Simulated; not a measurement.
Start of a relaxation of (Ba,Bi)(Ti,Al)O3 alloy cell AlBaBiTiO6 (tetragonal polar perovskite start), prepared with a machine-learned potential:

```
CELL_PARAMETERS angstrom
      0.02366     0.03128     8.50928
      3.91762     7.77611     0.03953
     -7.78723    -0.00243     4.23312
ATOMIC_POSITIONS crystal
  Al 0.57917 0.24090 0.35951
  Al 0.11017 0.25917 0.39586
  Ti 0.47183 0.75060 0.61459
  Al 0.97836 0.75969 0.63650
  Ti 0.33064 0.25800 0.86860
  Al 0.86975 0.24048 0.86922
  Ti 0.74167 0.75472 0.10903
  Ti 0.21368 0.75297 0.12841
  Ba 0.27162 0.99423 0.50017
  Ba 0.77628 0.01153 0.50861
  Bi 0.20312 0.51529 0.70601
  Ba 0.66280 0.49045 0.73915
  Bi 0.02866 0.05598 0.05317
  Ba 0.53206 0.00029 0.99214
  Bi 0.48287 0.48448 0.21450
  Bi 0.95053 0.50832 0.28027
  O  0.43963 0.26001 0.62854
  O  0.96459 0.25065 0.62862
  O  0.32046 0.72497 0.86398
  O  0.82806 0.74258 0.86526
  O  0.17283 0.25129 0.14923
  O  0.68389 0.25374 0.11716
  O  0.56747 0.73793 0.36582
  O  0.05995 0.74560 0.38337
  O  0.62492 0.99636 0.25002
  O  0.14043 0.00784 0.24915
  O  0.49789 0.49082 0.49374
  O  0.00875 0.50036 0.49620
  O  0.38330 0.99638 0.75506
  O  0.89334 0.99900 0.74856
  O  0.75611 0.49025 0.00140
  O  0.22128 0.50168 0.01885
  O  0.80656 0.24288 0.34742
  O  0.32956 0.26578 0.38452
  O  0.68836 0.73746 0.60981
  O  0.20092 0.72692 0.61964
  O  0.53109 0.26778 0.89663
  O  0.06430 0.23440 0.90553
  O  0.94322 0.76243 0.12701
  O  0.43067 0.73583 0.11873
```

Level of theory: PBE (plane waves to 420 eV, PAW). Spin–orbit coupling is left out; the runs are not spin-polarised. Its k-point mesh 3×3×3, Fermi–Dirac width 0.01 eV.

Held fixed: nothing of the cell; free forces relaxed under 0.03 eV/Å.

Q: What does it relax into, and how much energy is released?

A: The energy falls by 0.115 eV, and the end has space group P1.

```
CELL_PARAMETERS angstrom
      0.03902     0.05487     8.70792
      3.87509     7.73951     0.06934
     -7.70083     0.01245     4.31758
ATOMIC_POSITIONS crystal
  Al 0.58538 0.23864 0.36019
  Al 0.10972 0.26206 0.39650
  Ti 0.47307 0.75495 0.61853
  Al 0.98175 0.75763 0.63534
  Ti 0.33995 0.25631 0.86574
  Al 0.86875 0.24304 0.87024
  Ti 0.74540 0.75370 0.10915
  Ti 0.21731 0.75658 0.13031
  Ba 0.27090 0.99821 0.50326
  Ba 0.78590 0.01066 0.50576
  Bi 0.20457 0.51997 0.71296
  Ba 0.66696 0.49281 0.73946
  Bi 0.02990 0.05817 0.04654
  Ba 0.53664 0.00177 0.99469
  Bi 0.48091 0.48870 0.22547
  Bi 0.95922 0.50637 0.26868
  O  0.44301 0.25565 0.62512
  O  0.96194 0.25031 0.62795
  O  0.31998 0.72187 0.86160
  O  0.82622 0.74106 0.86552
  O  0.16945 0.24947 0.14656
  O  0.67992 0.25223 0.11870
  O  0.56100 0.73885 0.36788
  O  0.05748 0.74639 0.38227
  O  0.62832 0.99447 0.24903
  O  0.14104 0.00494 0.24816
  O  0.49512 0.48941 0.49229
  O  0.00426 0.50118 0.49433
  O  0.37687 0.99792 0.76014
  O  0.89592 0.99836 0.74932
  O  0.74919 0.49073 0.00309
  O  0.22525 0.49950 0.01638
  O  0.80750 0.23965 0.34653
  O  0.32401 0.26342 0.38472
  O  0.67962 0.74390 0.61556
  O  0.19612 0.72713 0.62335
  O  0.53496 0.26091 0.88768
  O  0.06037 0.23736 0.90450
  O  0.94088 0.75612 0.12664
  O  0.42606 0.73959 0.11988
```
